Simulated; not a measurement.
B_C (6H silicon carbide host)

The numbers are results of PBE, PAW (plane waves to 420 eV), not measurements. The supercell holds 144 host sites (3×2×1 repeats of a cell of 24 atoms), with a 2×2×1 shifted k-point sampling for the final energies. Site at the start: the C(k) site. Finite-size correction: monopole term and site-potential alignment. Dielectric constants: PBE linear response of the host. Host gap at this level: 2.01 eV. These values are not converged in cell size to better than tenths of an eV. PBE underestimates the host's gap, which shifts levels and can delocalise carriers. Spin–orbit coupling is left out. Each state is the lowest found from its start.

Formation energies E_f are given with the Fermi level at the valence-band maximum. Chemical conditions: C-rich (Δμ(C) = 0.00 eV, Δμ(B) = -0.13 eV, bounded by B4C (Cm); only phases computed here count, gases as isolated molecules at 0 K); Si-rich (Δμ(C) = -0.41 eV, Δμ(B) = -0.023 eV, bounded by B4C (Cm); only phases computed here count, gases as isolated molecules at 0 K). Reference phases: B: alpha boron, C: graphite.

Charges with a result: +1, 0, −1. Others weren't obtained, and one of them could lie lower, also by skipping a charge.

```tsv
charge	moment (μB)	largest move off a lattice site (Å)	image correction with alignment (eV)	E_f, C-rich (eV)	E_f, Si-rich (eV)	above the lowest spin state (eV)
+1†	not spin-polarised	0.06	0.08	–	–	0.00
+1†	0.0	0.06	0.08	–	–	0.00
0	1.0	0.05	0.00	2.42	1.91	0.00
−1	not spin-polarised	0.03	0.15	2.74	2.23	0.00
```

† Not settled in this cell, so no level is given: charge +1: level within 0.1 eV of a band edge or past it.

Starting moments that weren't kept: charge +1 began with 2 μB and ended with 0.0.

No other site or start that was run ended lower by more than 0.1 eV.

Transition levels above the valence-band maximum: ε(0/−1) = 0.32 eV. On the lower envelope of the bound states, inside the gap: (0/−1) at 0.32 eV.

Flagged in the runs: a host whose relaxation on this sampling wasn't shown to rest.
